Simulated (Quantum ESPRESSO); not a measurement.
**Several settings converged on Be (P-3m1, 2 atoms in the cell)**

```
CELL_PARAMETERS angstrom
      2.27855     0.00000     0.00000
     -1.13928     1.97328     0.00000
      0.00000     0.00000     3.56210
ATOMIC_POSITIONS crystal
  Be 0.33333 0.66667 0.26404
  Be 0.66667 0.33333 0.75000
```

Base method: PBE, SSSP 1.1.2 efficiency (PBE) pseudopotentials (plane waves; Quantum ESPRESSO).

Base settings: ecutwfc = 40 Ry; ecutrho = 320 Ry; occupations = smearing; smearing = fermi-dirac; degauss = 0.0073499 Ry; potentials = {Be: be_pbe_v1.4.uspp.F.UPF}; K_POINTS = automatic 10 10 6 0 0 0; conv_thr = 1e-10 Ry.

The count of work is k-points × plane waves × bands × iterations; it is no time. 

**The wavefunction cutoff**

Level: DFT, PBE, plane waves, GBRV 1.5 ultrasoft (PBE) pseudopotentials. For Be this is the same file as in the base settings.

Moved along: ecutrho.

The second cell is the first with its lattice scaled by 0.98.

The mesh stays at the base's, so the ladder's end is converged at best in this setting alone.

Only quantities that move along the ladder and can be compared are tabulated.

```csv
ecutwfc,free energy less the last step's (meV/atom),energy of the compressed cell less the first (meV/atom),pressure (GPa),largest difference of a force vector from the last step's (eV/Å),count of work / last
18 Ry,3096.87,5.73,-198.23,1.468,0.11
22 Ry,1078.87,-1.74,-75.43,0.323,0.15
28 Ry,197.71,6.69,-22.67,0.010,0.22
34 Ry,26.46,10.11,-4.73,0.005,0.28
40 Ry,2.80,10.05,-1.04,0.001,0.37
48 Ry,0.24,10.13,-0.45,0.000,0.47
60 Ry,0.12,10.12,-0.45,0.000,0.65
80 Ry,0.00,10.10,-0.45,0.000,1.0
```

Coarsest ecutwfc that holds the pressure within 0.5 GPa of the last step, with all finer ones: 48 Ry; the step before is off by 0.59 GPa.

Coarsest ecutwfc that holds the energy of the compressed cell less the first within 0.5 meV/atom of the last step, with all finer ones: 34 Ry, at 0.28 of the last step's count of work; the step before is off by 3.4 meV/atom.

Coarsest ecutwfc that holds the free energy within 1 meV/atom of the last step, with all finer ones: 48 Ry; the step before is off by 2.8 meV/atom.

The energy difference between the two cells stays within 1 meV/atom of the last step's from 34 Ry on, the total only from 48 Ry on: much of the error is common to both cells and cancels.

At the lowest cutoff the pressure lies 198 GPa under the last step's, the usual sign of Pulay stress in an incomplete plane-wave basis.

**The density cutoff**

The second cell is the first with its lattice scaled by 0.98.

The mesh stays at the base's, so the ladder's end is converged at best in this setting alone.

Only quantities that move along the ladder and can be compared are tabulated.

| ecutrho | free energy less the last step's (meV/atom) | energy of the compressed cell less the first (meV/atom) | pressure (GPa) | largest difference of a force vector from the last step's (eV/Å) |
|---|---|---|---|---|
| 80 Ry | -2168.37 | 90.03 | 145.29 | 0.362 |
| 120 Ry | -45.59 | 21.63 | 12.97 | 0.062 |
| 160 Ry | -0.04 | 9.99 | -1.17 | 0.007 |
| 240 Ry | -0.03 | 10.11 | -1.04 | 0.000 |
| 320 Ry | -0.06 | 10.12 | -1.03 | 0.000 |
| 400 Ry | -0.04 | 10.12 | -1.04 | 0.000 |
| 480 Ry | -0.02 | 10.12 | -1.04 | 0.000 |
| 640 Ry | 0.00 | 10.12 | -1.04 | 0.000 |

Coarsest ecutrho that holds the forces within 0.02 eV/Å of the last step, with all finer ones: 160 Ry; the step before is off by 0.062 eV/Å.

Coarsest ecutrho that holds the pressure within 0.05 GPa of the last step, with all finer ones: 240 Ry; the step before is off by 0.13 GPa.

Coarsest ecutrho that holds the free energy within 1 meV/atom of the last step, with all finer ones: 160 Ry; the step before is off by 46 meV/atom.

On the base run: the starting cell has typed, rounded lattice constants, without a prior relaxation at this level. Its lattice was rescaled by up to half a per cent. One atom was moved a little off its site on purpose.
